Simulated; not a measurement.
Step 3 of a relaxation of a melt-quenched model of amorphous Nb16O40. It is a model cell: composition and starting density were chosen by hand, and all elements were melted together.

```xyz
56
Lattice="9.4232 0.0000 0.0000 0.0000 9.4232 0.0000 0.0000 0.0000 9.4232" Properties=species:S:1:pos:R:3 pbc="T T T"
Nb     0.8439     1.6824     1.1120
Nb     5.0678     7.2793     5.3626
Nb     1.9903     2.4171     4.2420
Nb     0.3074     4.4501     6.8504
Nb     5.0998     0.9463     3.1035
Nb     0.7941     0.7806     7.3953
Nb     7.0256     6.9146     0.1303
Nb     6.0721     3.7872     7.8521
Nb     8.1760     6.3058     3.6786
Nb     7.0112     3.3100     1.7733
Nb     2.4472     6.4324     2.6829
Nb     8.3906     7.7513     6.4152
Nb     3.6040     5.9994     8.2262
Nb     3.4285     9.1494     0.3151
Nb     6.4872     0.7092     8.0701
Nb     3.3064     3.5597     1.1923
O      8.9369     5.9258     5.6746
O      3.0983     5.5597     1.0752
O      7.6191     6.8894     1.9506
O      0.8569     1.4996     3.0923
O      2.7380     7.6057     8.9619
O      2.5485     3.9496     2.9594
O      1.6286     3.2690     0.3670
O      6.6534     2.1309     9.2533
O      1.0975     3.7969     5.2816
O      5.0058     2.9318     1.9364
O      0.6219     6.1813     3.1439
O      0.7126     8.3271     6.8247
O      3.6791     6.5453     4.0515
O      8.1811     0.4040     7.0574
O      1.8053     5.2381     7.6977
O      6.7871     4.6443     0.3666
O      7.7594     4.1670     7.2155
O      1.6176     1.2584     5.7493
O      4.2153     4.0347     8.9092
O      8.7501     2.7889     1.3508
O      2.4884     8.1232     2.0238
O      7.0624     8.7561     9.3608
O      0.0580     0.4497     0.0501
O      3.6913     7.1600     6.6930
O      3.7914     1.8928     4.2072
O      0.3654     2.6718     7.5118
O      8.3009     8.0599     4.5291
O      4.9286     9.2605     1.6110
O      6.3857     6.2268     4.5800
O      5.1349     5.2048     6.9648
O      5.1977     6.7325     9.2199
O      5.7940     2.1990     6.8895
O      2.9104     1.4286     1.4810
O      7.5606     4.4640     3.1046
O      8.2583     6.6348     8.1533
O      6.8037     1.5949     3.0175
O      5.1012     8.9307     4.3870
O      4.7357     0.0693     8.4109
O      6.4112     8.0817     6.6261
O      2.3039     0.8542     8.5384
```

Level of theory: PBE, scalar-relativistic without spin-orbit coupling (plane waves to 420 eV, PAW). Sampling: the zone centre alone; Fermi-Dirac width 0.02 eV; no spin polarisation.

**Question.** List the forces that the calculation returns.

**Answer.** 
```json
[
 {"atom": "Nb1", "Fx": "-0.04", "Fy": "0.05", "Fz": "0.06"},
 {"atom": "Nb2", "Fx": "-0.04", "Fy": "0.23", "Fz": "-0.08"},
 {"atom": "Nb3", "Fx": "0.03", "Fy": "0.03", "Fz": "-0.05"},
 {"atom": "Nb4", "Fx": "0.10", "Fy": "0.04", "Fz": "-0.18"},
 {"atom": "Nb5", "Fx": "-0.10", "Fy": "-0.07", "Fz": "0.03"},
 {"atom": "Nb6", "Fx": "0.12", "Fy": "0.11", "Fz": "0.00"},
 {"atom": "Nb7", "Fx": "0.03", "Fy": "-0.02", "Fz": "-0.04"},
 {"atom": "Nb8", "Fx": "0.16", "Fy": "0.36", "Fz": "0.01"},
 {"atom": "Nb9", "Fx": "0.04", "Fy": "0.00", "Fz": "-0.09"},
 {"atom": "Nb10", "Fx": "0.04", "Fy": "0.19", "Fz": "0.01"},
 {"atom": "Nb11", "Fx": "0.03", "Fy": "-0.02", "Fz": "-0.13"},
 {"atom": "Nb12", "Fx": "-0.12", "Fy": "-0.01", "Fz": "0.17"},
 {"atom": "Nb13", "Fx": "0.05", "Fy": "-0.17", "Fz": "-0.09"},
 {"atom": "Nb14", "Fx": "0.03", "Fy": "0.11", "Fz": "0.04"},
 {"atom": "Nb15", "Fx": "0.12", "Fy": "0.03", "Fz": "-0.05"},
 {"atom": "Nb16", "Fx": "0.14", "Fy": "-0.01", "Fz": "-0.06"},
 {"atom": "O17", "Fx": "-0.01", "Fy": "-0.08", "Fz": "0.02"},
 {"atom": "O18", "Fx": "-0.03", "Fy": "0.01", "Fz": "0.05"},
 {"atom": "O19", "Fx": "0.04", "Fy": "0.01", "Fz": "0.06"},
 {"atom": "O20", "Fx": "-0.03", "Fy": "-0.07", "Fz": "-0.01"},
 {"atom": "O21", "Fx": "-0.06", "Fy": "-0.05", "Fz": "0.00"},
 {"atom": "O22", "Fx": "-0.07", "Fy": "-0.03", "Fz": "0.11"},
 {"atom": "O23", "Fx": "-0.11", "Fy": "0.01", "Fz": "-0.12"},
 {"atom": "O24", "Fx": "-0.09", "Fy": "-0.03", "Fz": "-0.11"},
 {"atom": "O25", "Fx": "-0.04", "Fy": "0.12", "Fz": "0.05"},
 {"atom": "O26", "Fx": "0.00", "Fy": "-0.04", "Fz": "0.04"},
 {"atom": "O27", "Fx": "-0.07", "Fy": "-0.01", "Fz": "0.04"},
 {"atom": "O28", "Fx": "0.07", "Fy": "-0.05", "Fz": "-0.04"},
 {"atom": "O29", "Fx": "0.05", "Fy": "-0.03", "Fz": "0.09"},
 {"atom": "O30", "Fx": "0.04", "Fy": "-0.01", "Fz": "0.05"},
 {"atom": "O31", "Fx": "0.01", "Fy": "0.03", "Fz": "0.03"},
 {"atom": "O32", "Fx": "-0.03", "Fy": "-0.05", "Fz": "0.01"},
 {"atom": "O33", "Fx": "-0.05", "Fy": "-0.01", "Fz": "0.12"},
 {"atom": "O34", "Fx": "-0.04", "Fy": "-0.06", "Fz": "-0.04"},
 {"atom": "O35", "Fx": "-0.17", "Fy": "0.01", "Fz": "0.10"},
 {"atom": "O36", "Fx": "0.00", "Fy": "-0.02", "Fz": "0.01"},
 {"atom": "O37", "Fx": "-0.02", "Fy": "0.02", "Fz": "-0.01"},
 {"atom": "O38", "Fx": "-0.01", "Fy": "-0.03", "Fz": "0.03"},
 {"atom": "O39", "Fx": "0.01", "Fy": "-0.03", "Fz": "0.05"},
 {"atom": "O40", "Fx": "0.07", "Fy": "-0.04", "Fz": "-0.06"},
 {"atom": "O41", "Fx": "0.05", "Fy": "0.00", "Fz": "0.04"},
 {"atom": "O42", "Fx": "-0.02", "Fy": "-0.01", "Fz": "0.05"},
 {"atom": "O43", "Fx": "0.01", "Fy": "-0.02", "Fz": "-0.07"},
 {"atom": "O44", "Fx": "-0.01", "Fy": "-0.01", "Fz": "0.01"},
 {"atom": "O45", "Fx": "0.00", "Fy": "-0.03", "Fz": "0.01"},
 {"atom": "O46", "Fx": "-0.04", "Fy": "-0.03", "Fz": "0.11"},
 {"atom": "O47", "Fx": "0.00", "Fy": "0.01", "Fz": "0.00"},
 {"atom": "O48", "Fx": "0.02", "Fy": "-0.20", "Fz": "-0.03"},
 {"atom": "O49", "Fx": "0.06", "Fy": "-0.01", "Fz": "0.01"},
 {"atom": "O50", "Fx": "0.00", "Fy": "-0.05", "Fz": "0.06"},
 {"atom": "O51", "Fx": "-0.04", "Fy": "0.06", "Fz": "-0.01"},
 {"atom": "O52", "Fx": "0.06", "Fy": "0.05", "Fz": "-0.01"},
 {"atom": "O53", "Fx": "0.01", "Fy": "-0.01", "Fz": "-0.03"},
 {"atom": "O54", "Fx": "-0.10", "Fy": "-0.04", "Fz": "-0.01"},
 {"atom": "O55", "Fx": "-0.01", "Fy": "-0.02", "Fz": "-0.03"},
 {"atom": "O56", "Fx": "-0.07", "Fy": "-0.10", "Fz": "-0.12"}
]
```
(forces in eV/Å)
